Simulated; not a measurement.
## Lattice thermal conductivity of ZnS in the zinc blende structure

Method: the phonon Boltzmann equation with three-phonon and isotope scattering; PBEsol density-functional theory (plane waves, PAW); third-order constants from a 54-atom supercell out to 4.9 Å, harmonic mesh 6×6×6, k mesh 6×6×6, scattering mesh 17×17×17. Another polymorph of this substance is known too; which is more stable was not tested here. Dynamical quadrupoles are not included in the interpolation of the phonons between the solved wave vectors. Unless called populations, κ holds the coherence term between modes besides the Boltzmann populations.

| T (K) | κ (W/m/K) | κ, relaxation time | coherences (mean) |
|---|---|---|---|
| 100 | 170 | 170 | 0.014 |
| 150 | 110 | 100 | 0.025 |
| 200 | 78 | 77 | 0.034 |
| 250 | 64 | 63 | 0.042 |
| 300 | 54 | 53 | 0.048 |
| 400 | 42 | 41 | 0.060 |
| 500 | 35 | 34 | 0.070 |
| 600 | 30 | 29 | 0.080 |
| 800 | 23 | 23 | 0.098 |

The highest phonon frequency is 10.2 THz and the exponent n of κ ∝ T⁻ⁿ above 300 K comes out as 0.87.

Computed at 300 K against measurement: lattice thermal conductivity 54.1 computed, 27 measured W/(m K) (+100 %; Cormac Toher, Corey Oses, Jose J. Plata et al., Physical Review Materials (2017), arXiv:1611.05714).  

Four-phonon, boundary and defect scattering are left out; adding them would lower the computed value.

No phase change or melting is allowed for: the numbers belong to this structure as given.

The PAW data sets were generated under PBE and serve the other functionals too.

The program is a code for electronic structure.
